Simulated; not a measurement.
Registries of Sc-slab on MoSe2 (MoSe2 trigonal-prismatic (1H); layers strained to one cell); energies are over the lowest registry tried, which need not be among these:

A. parallel, no shift, started at 2.9 Å; facing Sc over Mo, second Sc layer over Se
B. antiparallel, shifted by (1/3,2/3), started at 2.9 Å; facing Sc over the empty hollow (neither Mo nor Se below), second Sc layer over Se
C. parallel, shifted by (1/3,2/3), started at 2.9 Å; facing Sc atop Se
D. antiparallel, shifted by (2/3,1/3), started at 2.9 Å; facing Sc over Mo, second Sc layer over the empty hollow

These are PBE+D3(BJ) (plane waves to 420 eV, PAW) values and carry that method's errors. Scalar-relativistic, without spin–orbit coupling; the runs are not spin-polarised. A dipole correction is on.

Task: Order them by energy over the lowest registry, lowest first.

Result: D (0.0 meV/Å²), A (1.1 meV/Å²), B (44.8 meV/Å²), C (56.0 meV/Å²)
